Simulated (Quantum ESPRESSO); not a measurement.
A user runs Quantum ESPRESSO on Nb2CS2 (P-3m1, 5 atoms in the cell) and asks whether the run is sound. The aim is a self-consistent single point with DFT, PBEsol, plane waves, PseudoDojo standard norm-conserving (PBESOL) pseudopotentials.

Cell that was meant: a = 3.2690 Å, b = 3.2690 Å, c = 8.5470 Å, α = 90.00°, β = 90.00°, γ = 120.00°.

Part of the input:

```fortran
 ecutwfc = 85,
 occupations = 'smearing',
 smearing = 'mp',
 degauss = 0.3,
/
&electrons
 conv_thr = 1.0e-11,
```

Log, with long lists cut:

```
     Message from routine setup:
     using ibrav=0 with symmetry is DISCOURAGED, use correct ibrav instead
     G-vector sticks info
   [... lines left out ...]
                       cart. coord. in units 2pi/alat
        k(    1) = (   0.0000000   0.0000000   0.0000000), wk =   0.0104167
        k(    2) = (   0.0000000   0.0000000   0.1274911), wk =   0.0208333
        k(    3) = (   0.0000000   0.1443376   0.0000000), wk =   0.0625000
   [... 22 lines left out ...]

     Dense  grid:    56483 G-vectors     FFT dimensions: (  40,  40,  96)

     Initial potential from superposition of free atoms

     starting charge      41.9957, renormalised to      42.0000
     Self-consistent Calculation

     iteration #  1     ecut=    85.00 Ry     beta= 0.40

     total energy              =    -304.93432878 Ry
     estimated scf accuracy    <       1.48626561 Ry

     iteration #  2     ecut=    85.00 Ry     beta= 0.40

     total energy              =    -305.30473195 Ry
     estimated scf accuracy    <       0.47680002 Ry

     iteration #  3     ecut=    85.00 Ry     beta= 0.40

     total energy              =    -305.36556613 Ry
     estimated scf accuracy    <       0.35730499 Ry

   [... 21 blocks of this kind left out ...]

     iteration # 25     ecut=    85.00 Ry     beta= 0.40
     c_bands:  1 eigenvalues not converged
     c_bands:  1 eigenvalues not converged
     c_bands:  1 eigenvalues not converged

     total energy              =    -305.40156392 Ry
     estimated scf accuracy    <          1.8E-10 Ry

     iteration # 26     ecut=    85.00 Ry     beta= 0.40
     c_bands:  1 eigenvalues not converged
     c_bands:  1 eigenvalues not converged
     End of self-consistent calculation

     the Fermi energy is    12.3896 ev

!    total energy              =    -305.40156392 Ry
     estimated scf accuracy    <          2.5E-12 Ry
     smearing contrib. (-TS)   =      -0.11557557 Ry
     internal energy E=F+TS    =    -305.28598835 Ry

     convergence has been achieved in  26 iterations

     Forces acting on atoms (cartesian axes, Ry/au):

     atom    1 type  1   force =    -0.00000000   -0.00000000    0.00179373
     atom    2 type  1   force =     0.00000000    0.00000000   -0.00179373
     atom    3 type  2   force =    -0.00000000   -0.00000000   -0.00094001
     atom    4 type  2   force =     0.00000000    0.00000000    0.00094001
     atom    5 type  3   force =     0.00000000    0.00000000    0.00000000

     Total force =     0.002864     Total SCF correction =     0.000002

          total   stress  (Ry/bohr**3)                   (kbar)     P=       -2.05
  -0.00003530   0.00000000   0.00000000           -5.19        0.00        0.00
   0.00000000  -0.00003530  -0.00000000            0.00       -5.19       -0.00
   0.00000000  -0.00000000   0.00002873            0.00       -0.00        4.23

   JOB DONE.
```

Problem. Is this run sound? If not, what is wrong?

Solution. The run is not sound. The fault is a smearing width that is far too large. The value is in rydberg, so 0.3 is a width of several electronvolts, which moves electrons far across the Fermi level or the gap, and the free energy and its derivatives carry a large smearing term. To fix it, use a width small against the gap or band features. The run converged in 26 iterations without an error; against the sound input the free energy rises by 112 meV/atom, the pressure goes from -4.19 to -0.21 GPa and the largest force goes from 0.340 to 0.046 eV/Å. Both runs hold only 25 bands for 42 electrons, which is too few for the wide smearing, so these shifts also contain the effect of missing empty states. The full log also holds: “c_bands:  1 eigenvalues not converged”.

An input that runs soundly differs in these lines (not the only fix; some lines may just follow from the change or write a value another way):
```diff
- degauss = 0.3,
+ degauss = 0.0099958,
```

With that input, the run converged in 16 iterations: free energy E − TS -4155.7588 eV; Fermi level (on the code's own zero) 12.51 eV; pressure -4.19 GPa; largest force (vector length) 0.340 eV/Å (DFT, PBEsol, plane waves, PseudoDojo standard norm-conserving (PBESOL) pseudopotentials).

On the sound input: the starting cell comes from a database of published, mostly measured structures (it also holds non-ambient and calculated ones), without a prior relaxation at this level. Spin polarisation is off. With a pressure of about -4 GPa the cell is away from its equilibrium volume at this level.
